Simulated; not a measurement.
**PBE against r2SCAN: VBiO4, strain tensor (xx, yy, zz, yz, xz, xy) = (−1.03, −1.05, −1.74, +0.47, +0.24, +0.27) %**

Base system: VBiO4 (space group I4_1/a, No. 88; a = 5.1660 Å, c = 11.7795 Å). Axes: x, y, z lie along a, b, c of the conventional cell.

(Cell as relaxed with PBE.)

Levels (PAW, earlier PAW set): PBE (420 eV, no spin-orbit coupling); r2SCAN (500 eV, spin-orbit coupling left out).

Each level relaxes its own structure.

| base | PBE | r2SCAN |
|---|---|---|
| volume per atom | 13.10 Å³ | 12.70 Å³ |
| lattice parameter a | 516.6 pm | 512.1 pm |
| band gap | 2.26 eV | 2.48 eV |

Modification: the symmetric strain tensor [-0.0103 0.0027 0.0023; 0.0027 -0.0105 0.0047; 0.0023 0.0047 -0.0174]; the atoms relax in the strained cell.

```json
[
 {"quantity": "pressure (mean of the normal stresses, compression positive)", "PBE": "5.19 GPa", "r2SCAN": "___"},
 {"quantity": "energy relative to the base (free energy F)", "PBE": "+8.0 meV/atom", "r2SCAN": "___"}
]
```

Q: What does r2SCAN give?

A: 
- pressure (mean of the normal stresses, compression positive), r2SCAN: 5.87 GPa
- energy relative to the base (free energy F), r2SCAN: +8.8 meV/atom

PBE's pressure lies 0.68 GPa below r2SCAN's; PBE's energy relative to the base lies 0.8 meV/atom below r2SCAN's. Neither level is exact; r2SCAN is the comparison here, not a measurement.

Spin-orbit coupling, missing from the scalar runs, can matter with Bi. Stability against distortions was not tested. Starting moments died away, wholly or in part, for the base; another magnetic solution may exist. The final runs are not spin-polarised.
